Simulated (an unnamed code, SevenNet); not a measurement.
For Ca(OH)2 (P-3m1, No. 164), the machine-learned potential SevenNet-l3i5 (trained on PBE and PBE+U data) gives:

| Item | Result |
|---|---|
| lattice constant a | 3.623 Å |
| c axis length | 4.956 Å |

Task: What does HSE06 in the unnamed code (plane waves, PAW) give for the same quantities?

Result: 
- lattice constant a: 3.599 Å (shrinks by 0.7 %)
- lattice parameter c: 4.985 Å (goes up by 0.6 %)

Changes are worked out from the printed values.

Unless a cell is named, each level is at its own relaxed cell (SevenNet-l3i5 11.27, HSE06 11.19 Å³/atom).

Caveats: the relaxation could not lower the start's symmetry, so the cell can be a saddle point above a distorted one (SevenNet-l3i5, HSE06). The unnamed code's density-functional and Hartree–Fock values are scalar-relativistic unless marked +SOC, with PAW data made under PBE.

The unnamed code is an electronic-structure program.
